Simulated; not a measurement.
Input:

```
CELL_PARAMETERS angstrom
      3.87986     0.00000     0.00000
     -1.93993     3.36006     0.00000
      0.00000     0.00000     6.40978
ATOMIC_POSITIONS crystal
  Si 0.33333 0.66667 0.00034
  Si 0.66667 0.33333 0.50034
  Si 0.33333 0.66667 0.37466
  Si 0.66667 0.33333 0.87466
```

The numbers are results of r2SCAN with spin-orbit coupling, rigid bands (plane waves, PAW), not measurements. Condition of this run: hydrostatic pressure of -3.6 GPa (compression positive) (the target of the relaxation). Cell: cell and atoms relaxed with PBEsol, then loaded as said.

**Question.** Predict the hole conductivity mass (n e² τ/σ) at 300 K, by direction if it differs.

**Answer.** 0.39 (x), 0.39 (y), 0.58 (z) mₑ.

**Question.** What conductivity effective mass do dilute electrons have at 300 K?

**Answer.** 0.21 (x), 0.21 (y), 1.15 (z) mₑ.

**Question.** And the band gap?

**Answer.** 0.66 eV at this level; semilocal functionals usually fall short of the measured gap.

Rigid bands, one relaxation time for all states, no polarons. Geometry: cell and atoms relaxed with PBEsol.

Si under load (space group P6_3/mmc) is not the form stable at room temperature and pressure; it is a metastable, high-pressure, high- or low-temperature or hypothetical form.
